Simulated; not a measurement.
Unnamed-code run on Be (P-3m1, 2 atoms in the cell): self-consistent single point.

Method: PBE, norm-conserving files (source: dft) (plane waves; the unnamed code).

```
Be
1.0
    1.13928    -1.97328     0.00000
    1.13928     1.97328     0.00000
    0.00000     0.00000     3.56210
Be
2
Direct
  0.33333   0.66667   0.26404
  0.66667   0.33333   0.75000
```

Reference input (self-consistent single point, DFT, PBE, plane waves, default PAW files): basis.ecutwfc = 420 eV; kpoints.mp_grid.grid = 16 16 9; hamiltonian.xc = pbe; hamiltonian.pseudopotentials = {kind: paw} (the program's default PAW files); scf.occupations.method = fermi_dirac; scf.occupations.width = 0.1 eV. This run's input differs from it in these lines:

Unnamed-code input:
```diff
@@ -10,3 +10,3 @@
 basis:
-  ecutwfc: 420.0
+  ecutwfc: 810.0
 kpoints:
@@ -15,3 +15,3 @@
   xc: pbe
-  pseudopotentials: { kind: paw }
+  pseudopotentials: { kind: nc, source: dft }
 scf:
```

Output, abridged:

```
SCF iter   1: F=—  HF=-773.316025 eV  |F-HF|=—  |Δ(HF+E_count)|=         —  Δρ=2.29e-1  dr2=4.91e-1  ethr=3.10e-3  ⟨swp⟩=5.9  Hψ=16898  notcnv=0
all-band conjugate gradients solve this SCF's bands
preconditioner: auto → none
SCF iter   2: F=—  HF=-773.203497 eV  |F-HF|=—  |Δ(HF+E_count)|=   1.13e-1  Δρ=1.14e-1  dr2=1.28e-1  ethr=3.10e-3  ⟨swp⟩=1.2  Hψ=3817  notcnv=0
SCF iter   3: F=—  HF=-773.167824 eV  |F-HF|=—  |Δ(HF+E_count)|=   3.57e-2  Δρ=1.58e-3  dr2=4.86e-4  ethr=1.61e-3  ⟨swp⟩=2.3  Hψ=2885  notcnv=0
SCF iter   4: F=—  HF=-773.167932 eV  |F-HF|=—  |Δ(HF+E_count)|=   1.08e-4  Δρ=6.26e-4  dr2=6.32e-5  ethr=6.08e-6  ⟨swp⟩=2.1  Hψ=2647  notcnv=0
SCF iter   5: F=—  HF=-773.168151 eV  |F-HF|=—  |Δ(HF+E_count)|=   2.19e-4  Δρ=2.74e-4  dr2=1.11e-5  ethr=7.90e-7  ⟨swp⟩=1.0  Hψ=1875  notcnv=0
SCF iter   6: F=—  HF=-773.168147 eV  |F-HF|=—  |Δ(HF+E_count)|=   3.50e-6  Δρ=6.06e-5  dr2=5.20e-7  ethr=1.38e-7  ⟨swp⟩=1.1  Hψ=1907  notcnv=0
SCF iter   7: F=-773.168147 eV  HF=-773.168147 eV  |F-HF|=2.55e-9  |Δ(HF+E_count)|=   1.40e-7  Δρ=6.25e-6  dr2=4.46e-9  ethr=1.25e-9  ⟨swp⟩=6.0  Hψ=9296  notcnv=0
SCF 1 converged in 7 iterations: F = -773.168147 eV  dr2 = 4.46e-9
Free energy (F): -773.168147 eV
Internal energy: -773.164989 eV  (E = F + TS)
E sigma→0 (E₀):  -773.166568 eV
Entropy (-TS):   -0.003158 eV (-1.579 meV/atom)
Fermi energy:    8.463334 eV
--- Forces (eV/Å), atoms counted from 1 ---
  atom   1  Be    -0.00000000     0.00000000    -0.39800381
  atom   2  Be     0.00000000    -0.00000000     0.39800381
--- Stress (GPa, compression-positive) ---
       -2.512929      -0.000000      -0.000000
       -0.000000      -2.512929      -0.000000
       -0.000000      -0.000000      -0.017998
  P = ⅓ Tr σ = -1.6813 GPa (-16.813 kbar)
  The stress holds the Pulay correction. Without it, at fixed plane waves, as pw.x and ABINIT print it: P = -350.5712 GPa
```

The run converged in 7 iterations. Against the reference run the pressure goes from -1.22 to -1.68 GPa and the largest force moves little (0.392 to 0.398 eV/Å).

The starting cell has typed, rounded lattice constants, without a prior relaxation at this level. Its lattice was rescaled by up to half a per cent. One atom was moved a little off its site on purpose. The unnamed code's pressure includes its estimate of the finite-basis (Pulay) stress. Without the estimate this run gives -350.57 GPa. The cutoff lies below the one recommended for these files.
